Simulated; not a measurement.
# Pressure series in NaF

Take NaF in the rock salt structure (space group Fm-3m, No. 225; a = 4.702 Å) as the base.

Cell and atoms are relaxed at each pressure.

The values are results of DFT with PBE, PAW potentials and a 420 eV plane-wave cutoff, no spin-orbit coupling, not measurements.

```json
[
 {"pressure (GPa)": "-2", "band gap (eV)": "5.84"},
 {"pressure (GPa)": "-1", "band gap (eV)": "5.97"},
 {"pressure (GPa)": "0", "band gap (eV)": "6.09"},
 {"pressure (GPa)": "0.9", "band gap (eV)": "?"},
 {"pressure (GPa)": "2.1", "band gap (eV)": "6.31"},
 {"pressure (GPa)": "4.5", "band gap (eV)": "6.54"},
 {"pressure (GPa)": "15", "band gap (eV)": "7.31"}
]
```

Fit E_g = E₀ + αP + βP² to the rows shown and predict the withheld row.

Least squares on the printed values gives E₀ = 6.08 eV, α = 112 meV/GPa, β = -2.0 meV/GPa² (largest residual 0.01 eV); this predicts 6.18 eV, and the run gives 6.19 eV, in agreement.

Load acts through the strain it causes; cell and atoms are relaxed under it. Whether these cells are dynamically stable was not tested. No other phases were tried under pressure.
